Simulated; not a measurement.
Base system: SrCl2 in the fluorite structure (space group Fm-3m, No. 225; a = 7.041 Å). Axes: x, y, z lie along the cube axes.

The values are results of PBE (plane waves to 420 eV, PAW, spin-orbit coupling left out), not measurements.

The change: the cell is scaled by 0.9950 in all directions, atoms relaxed at fixed cell.

Question: Predict the stress tensor and what it implies for the stiffness.

Answer: Stress of the strained cell less that of the base (GPa, compression positive):
```
   0.52    0.00    0.00
   0.00    0.52    0.00
   0.00    0.00    0.52
```

Then B = −ΔP/(ΔV/V₀) with ΔV/V₀ = -0.0149 gives secant stiffness values (nonlinear terms included at this strain): B ≈ 35 GPa.

No phonon test of stability was made.

The program is a first-principles code.
